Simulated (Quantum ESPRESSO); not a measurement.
**Worked example: self-consistent single point of Be5Co (F-43m, 6 atoms in the cell) in Quantum ESPRESSO**

Computed with LDA (PZ), PSlibrary ultrasoft (LDA) pseudopotentials (plane waves; Quantum ESPRESSO).

Input:

```fortran
&control
    calculation = 'scf'
    outdir = './tmp/'
    pseudo_dir = './'
    tprnfor = .true.
    tstress = .true.
/
&system
    ibrav = 2
    A = 5.767850000
    nat = 6
    ntyp = 2
    ecutwfc = 55
    ecutrho = 330
    occupations = 'smearing'
    smearing = 'fermi-dirac'
    degauss = 0.0073499
/
&electrons
    conv_thr = 1.0d-10
    mixing_beta = 0.3
/
ATOMIC_SPECIES
Be     9.0122  Be.pz-n-rrkjus_psl.1.0.0.UPF
Co    58.9332  Co.pz-n-rrkjus_psl.1.0.0.UPF
ATOMIC_POSITIONS alat
Be   -0.250000000    0.250000000    0.250000000
Be   -0.374430000    0.374430000    0.625570000
Be   -0.625570000    0.374430000    0.374430000
Be   -0.625570000    0.625570000    0.625570000
Be   -0.374430000    0.625570000    0.374430000
Co    0.000000000    0.000000000    0.000000000
K_POINTS automatic
8 8 8  0 0 0
```

Log, with long lists cut:

```
     file Co.pz-n-rrkjus_psl.1.0.0.UPF: wavefunction(s)  3D renormalized
     G-vector sticks info
     --------------------
     sticks:   dense  smooth     PW     G-vecs:    dense   smooth      PW
     Sum        1357     913    265                32743    17933    2891

     bravais-lattice index     =            2
     lattice parameter (alat)  =      10.8997  a.u.
     unit-cell volume          =     323.7267 (a.u.)^3
     number of atoms/cell      =            6
     number of atomic types    =            2
     number of electrons       =        19.00
     number of Kohn-Sham states=           14
     kinetic-energy cutoff     =      55.0000  Ry
     charge density cutoff     =     330.0000  Ry
     scf convergence threshold =      1.0E-10
     mixing beta               =       0.3000
     number of iterations used =            8  plain     mixing
     Exchange-correlation= LDA
                           (   1   1   0   0   0   0   0)

     crystal axes: (cart. coord. in units of alat)
               a(1) = (  -0.500000   0.000000   0.500000 )
               a(2) = (   0.000000   0.500000   0.500000 )
               a(3) = (  -0.500000   0.500000   0.000000 )

     reciprocal axes: (cart. coord. in units 2 pi/alat)
               b(1) = ( -1.000000 -1.000000  1.000000 )
               b(2) = (  1.000000  1.000000  1.000000 )
               b(3) = ( -1.000000  1.000000 -1.000000 )

     ./Be.pz-n-rrkjus_psl.1.0.0.UPF
     Pseudo is Ultrasoft + core correction, Zval =  2.0
     Using radial grid of 1041 points,  4 beta functions with:
     Q(r) pseudized with 0 coefficients

     ./Co.pz-n-rrkjus_psl.1.0.0.UPF
     Pseudo is Ultrasoft + core correction, Zval =  9.0
     Using radial grid of 1193 points,  6 beta functions with:
     Q(r) pseudized with 0 coefficients

     atomic species   valence    mass     pseudopotential
     Be                2.00     9.01220     Be( 1.00)
     Co                9.00    58.93320     Co( 1.00)

     24 Sym. Ops. (no inversion) found

   Cartesian axes

     site n.     atom                  positions (alat units)
         1        Be     tau(   1) = (  -0.2500000   0.2500000   0.2500000  )
         2        Be     tau(   2) = (  -0.3744300   0.3744300   0.6255700  )
         3        Be     tau(   3) = (  -0.6255700   0.3744300   0.3744300  )
         4        Be     tau(   4) = (  -0.6255700   0.6255700   0.6255700  )
         5        Be     tau(   5) = (  -0.3744300   0.6255700   0.3744300  )
         6        Co     tau(   6) = (   0.0000000   0.0000000   0.0000000  )

     number of k points=    29  Fermi-Dirac smearing, width (Ry)=  0.0073
                       cart. coord. in units 2pi/alat
        k(    1) = (   0.0000000   0.0000000   0.0000000), wk =   0.0039062
        k(    2) = (  -0.1250000   0.1250000  -0.1250000), wk =   0.0312500
        k(    3) = (  -0.2500000   0.2500000  -0.2500000), wk =   0.0312500
   [... 26 lines left out ...]

     Dense  grid:    32743 G-vectors     FFT dimensions: (  45,  45,  45)

     Smooth grid:    17933 G-vectors     FFT dimensions: (  40,  40,  40)

     Initial potential from superposition of free atoms

     starting charge      18.9990, renormalised to      19.0000

     Self-consistent Calculation

     iteration #  1     ecut=    55.00 Ry     beta= 0.30
     Davidson diagonalization with overlap
     ethr =  1.00E-02,  avg # of iterations =  2.6

     Threshold (ethr) on eigenvalues was too large:
     Diagonalizing with lowered threshold

     Davidson diagonalization with overlap
     ethr =  5.65E-04,  avg # of iterations =  3.7

     total energy              =     -89.39477659 Ry
     estimated scf accuracy    <       0.14140423 Ry

     iteration #  2     ecut=    55.00 Ry     beta= 0.30
     Davidson diagonalization with overlap
     ethr =  7.44E-04,  avg # of iterations =  1.5

     total energy              =     -89.39631580 Ry
     estimated scf accuracy    <       0.32128313 Ry

     iteration #  3     ecut=    55.00 Ry     beta= 0.30
     Davidson diagonalization with overlap
     ethr =  7.44E-04,  avg # of iterations =  1.0

     total energy              =     -89.41774961 Ry
     estimated scf accuracy    <       0.01562453 Ry

   [... 15 blocks of this kind left out ...]

     iteration # 19     ecut=    55.00 Ry     beta= 0.30
     Davidson diagonalization with overlap
     ethr =  1.07E-11,  avg # of iterations =  5.1

     total energy              =     -89.42805802 Ry
     estimated scf accuracy    <       0.00000003 Ry

     iteration # 20     ecut=    55.00 Ry     beta= 0.30
     Davidson diagonalization with overlap
     ethr =  1.07E-11,  avg # of iterations =  5.5

     End of self-consistent calculation

          k = 0.0000 0.0000 0.0000 (  2229 PWs)   bands (ev):

    -1.3917   5.4433   5.5637   5.5637   5.5637   6.7433   6.7433   9.4004
     9.4004   9.4004  12.3858  12.3858  12.3858  13.2604

          k =-0.1250 0.1250-0.1250 (  2193 PWs)   bands (ev):

    -1.2284   4.8986   5.6006   5.6006   5.7186   6.7468   6.7468   8.7770
     9.3057   9.3057  11.9992  11.9992  12.7512  14.0411

   [... 27 blocks of this kind left out ...]

     the Fermi energy is     8.5469 ev

!    total energy              =     -89.42805803 Ry
     estimated scf accuracy    <          8.4E-11 Ry
     smearing contrib. (-TS)   =      -0.00614376 Ry
     internal energy E=F+TS    =     -89.42191427 Ry

     The total energy is F=E-TS. E is the sum of the following terms:
     one-electron contribution =      -9.54768450 Ry
     hartree contribution      =      21.73567313 Ry
     xc contribution           =     -40.45973588 Ry
     ewald contribution        =     -61.15016701 Ry

     convergence has been achieved in  20 iterations

     Forces acting on atoms (cartesian axes, Ry/au):

     atom    1 type  1   force =    -0.00000000   -0.00000000    0.00000000
     atom    2 type  1   force =     0.00081376   -0.00081376    0.00081376
     atom    3 type  1   force =    -0.00081376   -0.00081376   -0.00081376
     atom    4 type  1   force =    -0.00081376    0.00081376    0.00081376
     atom    5 type  1   force =     0.00081376    0.00081376   -0.00081376
     atom    6 type  2   force =     0.00000000   -0.00000000    0.00000000

     Total force =     0.002819     Total SCF correction =     0.000001

          total   stress  (Ry/bohr**3)                   (kbar)     P=      -61.97
  -0.00042128   0.00000000   0.00000000          -61.97        0.00        0.00
   0.00000000  -0.00042128   0.00000000            0.00      -61.97        0.00
  -0.00000000   0.00000000  -0.00042128           -0.00        0.00      -61.97

   JOB DONE.
```

The run converged in 20 iterations.

The starting cell comes from a database of computed structures (which also holds hypothetical and non-ambient phases and stackings), without a prior relaxation at this level. Spin polarisation is off. With a pressure of about -6 GPa the cell is away from its equilibrium volume at this level.

Cost on one core of a shared machine: roughly 70 s.
